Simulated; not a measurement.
Chalcopyrite LiInTe2 was calculated with r²SCAN (PAW).

Run with plane-wave cutoff 560 eV, 8×8×8 k mesh, Fermi–Dirac smearing 0.01 eV, scalar-relativistic PAW data made under PBE.

Shape and atoms are relaxed at each volume.

Pressure at four volumes; x = ln(V/33.384 Å³). One pressure is withheld.

```
V (Å³/atom)        x  P (GPa)
-----------  -------  -------
32.048       -0.0408        ?
32.716       -0.0202    0.549
33.384        0.0000    0.000
34.719        0.0392   -0.931
```

Q: Pass a parabola P(x) through the three rows shown, estimate the bulk modulus and its pressure derivative near zero pressure, and predict the withheld pressure.

A: Slopes between the rows: (0.000 − (0.549))/(0.0000 − (-0.0202)) = -27.18 and (-0.931 − (0.000))/(0.0392 − (0.0000)) = -23.75 GPa. Their difference over the span 0.0594 is c = 3.43/0.0594 = 57.7 GPa, so P(x) = 0.549 + (-27.18)(x − (-0.0202)) + 57.7 (x − (-0.0202))(x − (0.0000)). At the middle row B = −dP/dx = −[-27.18 + 57.7 × 0.0202] = 26.0 GPa, and B′ = dB/dP = 2c/B = 4.4. At x = -0.0408 the parabola gives 1.157 GPa; the run gives 1.163 GPa. The Birch–Murnaghan fit to the energies at all volumes has B0 = 25.9 GPa and B′ = 4.6.

Note: the bulk modulus comes from volumes at which shape and atoms were relaxed.

Spin–orbit coupling is not included.
